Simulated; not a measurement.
Base system: GaS in the beta-GaS type structure (space group P6_3/mmc, No. 194; a = 3.579 Å, c = 15.565 Å; layered, stacked along the Cartesian z axis). Axes: x lies along a and z along c of the hexagonal cell.

Level of theory: Kohn–Sham DFT with the r2SCAN+rVV10 functional, run with PAW and 500 eV plane waves, spin-orbit coupling left out.

For the base:

Band gap: 1.86 eV
Smallest direct gap: 2.24 eV

It is then changed as follows: the symmetric strain tensor [0.0041 0.0069 -0.0009; 0.0069 0.0015 0.0013; -0.0009 0.0013 -0.0084], atoms relaxed at fixed cell.

### Question
Predict the new stress, band gap, energy relative to the base and smallest direct gap.

### Answer
The stress (xx, yy, zz, yz, xz, xy; compression positive) amounts to (-0.46, -0.20, 0.27, -0.03, 0.02, -0.63) GPa; the band gap shrinks by 0.135 eV, from 1.86 eV to 1.73 eV; the energy goes up by 0.9 meV/atom; the smallest direct gap drops by 0.11 eV, from 2.24 eV to 2.13 eV.

No phonon test of stability was made.
